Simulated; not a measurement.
Start from P in the black-P type structure (space group Cmce, No. 64; a = 3.302 Å, b = 10.691 Å, c = 4.467 Å; layered, stacked along the Cartesian y axis).

Level of theory: r2SCAN+rVV10, no spin-orbit coupling, earlier PAW set.

The change: the cell is scaled by 1.0101 in all directions; the atoms relax in the strained cell.

Q: What does the calculation give for the largest internal atomic displacement after the change?

A: The largest internal atomic displacement comes out as 0.017 Å.

Q: Estimate the effect on the electron mass.

A: The electron mass amounts to 1.2 mₑ along a, 0.17 mₑ along b, 0.055 mₑ along c (at Y).

Q: What does the calculation give for the hole mass after the change?

A: The hole mass amounts to 1.3 mₑ along a, 0.34 mₑ along b, 0.053 mₑ along c (at Y).

Q: How does this affect the energy relative to the base?

A: The energy increases by 2.4 meV/atom.

The levels and masses belong to the bands next to the band gap. Effective masses come from finite differences of ±0.01 Å⁻¹. Stability against distortions was not tested.
